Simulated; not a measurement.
# Be₃N₂ (R3m, No. 160, 5 atoms in the cell; start mp-1070456; a measured phase of this formula has another space group)

The numbers are results of dielectric-dependent PBEsol hybrid (PAW), not measurements.

Settings: plane-wave cutoff 460 eV, 10×10×10 k mesh, Fermi–Dirac smearing 0.01 eV, exact-exchange fraction 0.208 as found, scalar-relativistic PAW data made under PBE.

Cell (relaxed with PBEsol):

```
Be3N2
1.0
    1.41757     0.81843     4.85276
   -1.41757     0.81843     4.85276
    0.00000    -1.63687     4.85276
Be N
3 2
Direct
  0.14107   0.14107   0.14107
  0.68236   0.68236   0.68236
  0.91111   0.91111   0.91111
  0.79582   0.79582   0.79582
  0.29155   0.29155   0.29155
```

| Property | Result |
|---|---|
| band gap | 4.34 eV (on the SCF k mesh) (indirect) |
| smallest direct gap on the k points sampled | 5.43 eV |
| direct gap at Γ | 7.92 eV |

Note: cell and atoms aren't relaxed at this level (largest force component 0.03 eV/Å, pressure -3.3 GPa).

The computed numbers hold no vibrational or temperature effects.

Cost on a shared machine: around 6 core-minutes (rough).

A start named mp-… is a Materials Project structure, which need not be a measured phase.
